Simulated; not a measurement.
Surface: Si(100) 2x1 dimer surface, one row of 4 dimers, 5 layers, bottom layer H-capped and fixed, every top atom capped by H; cell 7.7 x 15.3 Å; two neighbouring H replaced by OH; about 5 Å thick over the host's atoms, 24 atoms held; the lower dihydride is canted and the layers over it are shifted sideways by a few tenths of an Å, alike in all states. Method: PBE-D3(BJ) (plane waves to 420 eV, PAW). k mesh 2 x 1 x 1. The slab states were run without spin polarisation. Results hold for this slab, coverage and mesh. All energies are electronic energies at 0 K, without vibrations. Each state was relaxed from one prepared geometry.

One TMG a cell is brought to Si(100)-2x1:H with two OH. Relaxed result near the molecule:

| atom | x (Å) | y (Å) | z (Å) |
|---|---|---|---|
| H(30) | 8.805 | 4.452 | 9.012 |
| H(31) | 4.608 | 4.447 | 9.013 |
| Si(36) | 8.702 | 10.247 | 6.396 |
| H(60) | 8.805 | 12.151 | 9.018 |
| H(61) | 4.601 | 12.156 | 9.017 |
| O(62) | 4.295 | 8.284 | 9.221 |
| H(63) | 3.411 | 8.254 | 9.660 |
| O(64) | 9.219 | 8.267 | 9.222 |
| H(65) | 8.352 | 8.063 | 9.624 |
| Ga(a0) | 5.905 | 8.359 | 10.673 |
| C(a1) | 4.732 | 8.339 | 12.270 |
| H(a2) | 4.112 | 7.432 | 12.305 |
| H(a3) | 5.335 | 8.359 | 13.188 |
| H(a4) | 4.071 | 9.216 | 12.294 |
| C(a5) | 6.724 | 10.077 | 10.081 |
| H(a6) | 6.058 | 10.910 | 10.341 |
| H(a7) | 7.695 | 10.264 | 10.557 |
| H(a8) | 6.884 | 10.106 | 8.992 |
| C(a9) | 6.747 | 6.612 | 10.146 |
| H(a10) | 7.681 | 6.372 | 10.676 |
| H(a11) | 6.028 | 5.824 | 10.408 |
| H(a12) | 6.940 | 6.516 | 9.066 |

Task: What is the adsorption energy against the free TMG and the slab before, and how much of it is dispersion?

Result: -0.83 eV (negative: bound); the D3 term gives -0.61 eV of it. Bonds to the surface: O(62)-Ga(a0) 2.17 Å.

Here TMG is trimethylgallium.
